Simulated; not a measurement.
**ZrS2, response to strain**

Base system: ZrS2 in the CdI2 type structure (space group P-3m1, No. 164; a = 3.635 Å, c = 5.720 Å; layered, stacked along the Cartesian z axis). Axes: x lies along a and z along c of the hexagonal cell.

Strains are applied to the cell and any free atomic positions relax; under biaxial strain the out-of-plane vector relaxes too.

Method: PBE-D3(BJ) (PAW, no spin-orbit coupling).

Candidates:
(a) biaxial strain −3.00 %, plane normal [001], relaxed out of plane
(b) biaxial strain +0.50 %, plane normal [001], relaxed out of plane
(c) biaxial strain +1.50 %, plane normal [001], relaxed out of plane
(d) biaxial strain +3.00 %, plane normal [001], relaxed out of plane
(e) biaxial strain +1.00 %, plane normal [001], relaxed out of plane

Notes on the quantities. in-plane stress: mean in-plane stress (compression positive).

Question: Order them by in-plane stress, lowest first.

Answer: (d) biaxial strain +3.00 %, plane normal [001], relaxed out of plane (-4.3 GPa), (c) biaxial strain +1.50 %, plane normal [001], relaxed out of plane (-2.3 GPa), (e) biaxial strain +1.00 %, plane normal [001], relaxed out of plane (-1.5 GPa), (b) biaxial strain +0.50 %, plane normal [001], relaxed out of plane (-0.8 GPa), (a) biaxial strain −3.00 %, plane normal [001], relaxed out of plane (+5.4 GPa)

Whether these cells are dynamically stable was not tested.
